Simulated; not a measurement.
Band offset of SrZrO3/SrSnO3 (001) on SrZrO3 by the potential line-up, from a (001) superlattice of 4 unit cells of SrZrO3 and 4 of SrSnO3 (both in the cubic perovskite type), in-plane lattice that of SrZrO3; the cell holds Sr8O24Zr4Sn4 (SrZrO3 and SrSnO3 held in this type, which need not be the stable form; untilted and non-polar, as the cell's symmetry holds it, where a distortion can lie lower). Offsets are the edge of SrSnO3 less that of SrZrO3.

Methods: PBE (plane waves to 420 eV, PAW); HSE06 (plane waves to 420 eV, PAW). Geometries and values that name no level are of the first. No spin–orbit coupling. Its k-point mesh 6×6×1, Fermi–Dirac width 0.01 eV. HSE06 ran on meshes of its own (5×5×5); its edges and gaps are taken over the mesh and over extra points off it, mostly where PBE has its edges.

| quantity (eV) | SrZrO3 | SrSnO3 |
|---|---|---|
| valence edge over the bulk's mean potential (HSE06) | 4.367 | 2.710 |
| conduction edge over the same (HSE06) | 9.185 | 5.066 |

In the superlattice the mean electrostatic potential energy in SrSnO3 lies +1.377 eV against that in SrZrO3 (PBE).

Q: Work out the offsets and the type of alignment.

A: Valence: 2.710 − (4.367) + (+1.377) = -0.28 eV. Conduction: 5.066 − (9.185) + (+1.377) = -2.74 eV. The junction is type II (staggered).
